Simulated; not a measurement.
# Several settings converged on the (100) slab of HfB2 (cut from a parent of space group no. 191; 9 atoms in the cell)

```yaml
crystal:
  lattice:
    - [3.14942, 0.00000, 0.00000]
    - [0.00000, 3.49044, 0.00000]
    - [0.00000, 0.00000, 21.27328]
  atoms:
    - { symbol: Hf, position: [0.25000, 0.00000, 0.37179] }
    - { symbol: B, position: [0.75000, 0.50000, 0.32905] }
    - { symbol: B, position: [0.75000, 0.50000, 0.41452] }
    - { symbol: Hf, position: [0.75000, 0.00000, 0.50000] }
    - { symbol: B, position: [0.25000, 0.50000, 0.45726] }
    - { symbol: B, position: [0.25000, 0.50000, 0.54274] }
    - { symbol: Hf, position: [0.25000, 0.00000, 0.62821] }
    - { symbol: B, position: [0.75000, 0.50000, 0.58548] }
    - { symbol: B, position: [0.75000, 0.50000, 0.67095] }
```

Base method: PBE (plane waves, PAW).

Base settings: basis.ecutwfc = 420 eV; kpoints.mp_grid.grid = 10 9 1; hamiltonian.xc = pbe; hamiltonian.pseudopotentials = {kind: paw} (the program's default PAW files); scf.occupations.method = gaussian; scf.occupations.width = 0.1 eV.

The count of work is k-points × plane waves × bands × iterations; it is no time. Core times come from one kind of shared machine, to one figure; runs under 30 s give none.

**The plane-wave cutoff**

The mesh stays at the base's, so the ladder's end is converged at best in this setting alone.

Only quantities that move along the ladder and can be compared are tabulated.

```tsv
basis.ecutwfc	free energy less the last step's (meV/atom)	largest difference of a force vector from the last step's (eV/Å)	count of work / last
210 eV	1618.12	0.225	0.14
250 eV	419.43	0.032	0.16
295 eV	79.08	0.033	0.21
355 eV	9.24	0.008	0.27
420 eV	1.59	0.001	0.35
505 eV	0.33	0.000	0.47
630 eV	0.15	0.000	0.65
840 eV	0.00	0.000	1.0
```

Coarsest basis.ecutwfc that holds the forces within 0.02 eV/Å of the last step, with all finer ones: 355 eV, at 0.27 of the last step's count of work; the step before is off by 0.033 eV/Å.

Coarsest basis.ecutwfc that holds the free energy within 1 meV/atom of the last step, with all finer ones: 505 eV; the step before is off by 1.6 meV/atom.

**The depth of the relaxed slab**

On the (100) slab of HfB2 (cut from a parent of space group no. 191; 3 atoms in the cell), and deeper slabs.

In this ladder: relax = atoms; relax.f_tol = 0.02 eV/Å.

Surface energy = (E_slab − N e_bulk)/2A, with e_bulk from the bulk crystal on its finest mesh (610 k-points); errors per atom of slab and bulk, whose meshes differ, grow with N.

The mesh stays at the base's, so the ladder's end is converged at best in this setting alone.

Only quantities that move along the ladder and can be compared are tabulated.

```csv
atoms,surface energy (J/m²),relaxation steps,core time / last (rough)
3,4.061,5,–
6,4.214,5,0.2
12,4.182,5,0.7
15,4.164,5,1
```

Smallest size that holds the surface energy within 0.02 J/m²: not settled: the last two steps still differ by 0.018 J/m², over half the tolerance, so the ladder does not show it.

On the base run: the starting cell has typed, rounded lattice constants, without a prior relaxation at this level. The slab is cut from that crystal, and its faces are unrelaxed. Its lattice was rescaled by up to half a per cent. Spin polarisation is off, though cut faces can carry moments; the slab shows no gap. In the base run, forces exceed 1 eV/Å.

Keys are those of the program.
